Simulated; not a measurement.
## ZnTe with two functionals, biaxial strain +1.06 %, plane normal [001], relaxed out of plane

Base system: ZnTe in the zinc blende structure (space group F-43m, No. 216; a = 6.179 Å). Axes: x, y, z lie along the cube axes.

(Cell as relaxed with PBE.)

Levels (PAW, earlier PAW set): PBE (420 eV, no spin-orbit coupling); PBEsol (420 eV, no SOC).

Each level relaxes its own structure.

| base | PBE | PBEsol |
|---|---|---|
| volume per atom | 29.49 Å³ | 27.90 Å³ |
| lattice parameter a | 6.179 Å | 6.066 Å |
| band gap | 1.07 eV | 1.23 eV |

Perturbation: biaxial strain +1.06 %, plane normal [001], relaxed out of plane (Cartesian); in-plane vectors clamped, the third vector and the atoms free.

| quantity | PBE | PBEsol |
|---|---|---|
| electron mass (principal values) | 0.075 mₑ (at Γ) | ___ |
| out-of-plane strain | -1.12 % | ___ |

Problem. Given the PBE results, estimate those of PBEsol.

Solution. 
- electron mass (principal values), PBEsol: 0.081 mₑ (at Γ)
- out-of-plane strain, PBEsol: -1.19 %

PBE's out-of-plane strain lies 0.065 % above PBEsol's. Neither level is exact; PBEsol is the comparison here, not a measurement.

With Te present, leaving out spin-orbit coupling can change the band edges. Effective masses come from finite differences of ±0.01 Å⁻¹. One number stands for values within 4 % of each other. Stability against distortions was not tested.
